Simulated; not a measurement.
Start from KNiF$_{3}$ in the cubic perovskite structure (space group Pm-3m, No. 221; ferromagnetic).

```
CELL_PARAMETERS angstrom
      4.00128     0.00000     0.00000
      0.00000     4.00128     0.00000
      0.00000     0.00000     4.00128
ATOMIC_POSITIONS crystal
  K  0.00000 0.00000 0.00000
  Ni 0.50000 0.50000 0.50000
  F  0.00000 0.50000 0.50000
  F  0.50000 0.00000 0.50000
  F  0.50000 0.50000 0.00000
```

Cartesian axes are those of the cell as printed.

The values are results of Kohn–Sham DFT with the PBEsol functional, run with PAW and 420 eV plane waves, no spin-orbit coupling, not measurements.

The change: an isotropic linear strain of −1.13 %, atoms relaxed at fixed cell.

Task: Predict the stress tensor and what it implies for the stiffness.

Result: Stress of the strained cell less that of the base (GPa, compression positive):
```
    3.1     0.0     0.0
    0.0     3.1     0.0
    0.0     0.0     3.1
```

Then B = −ΔP/(ΔV/V₀) with ΔV/V₀ = -0.0335 gives secant stiffness values (nonlinear terms included at this strain): B ≈ 94 GPa.

As a check, the harmonic strain energy −½ V₀ Δσ:ε is 4.3 meV/atom; the computed energy rise is 4.1 meV/atom.

Stability against distortions was not tested. No Hubbard U is applied and the magnetic state is the run's own (KNiF3 ferromagnetic); small cells can't hold the antiferromagnetic order that many such compounds have, so gaps and moments can be off. Many cubic perovskites are stable only at high temperature; tilts and polar distortions were not tested.
